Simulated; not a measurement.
Na vacancy in NaI (Fm-3m) (start: the Na site; 64-site cell, 2×2×2 shifted sampling), charge −1. Level of theory: PBE, PAW (plane waves to 420 eV).

- total energy of the defect cell: -286567.5734 eV
- total energy of the perfect cell: -288060.3193 eV
- μ(Na) in bcc Na, atoms added −1: -1486.4157 eV
- Δμ(Na), I-rich: -2.561 eV
- valence-band maximum on the cell's zero: 2.812 eV
- image correction with alignment: 0.253 eV
- Fermi level above the maximum: 2.80 eV

Work out the formation energy.

E_f = E(defect) − E(perfect) − Σ n μ + q (E_VBM + E_F) + E_corr = 1492.746 − (1488.977) + (-5.612) + (0.253) = -1.59 eV.
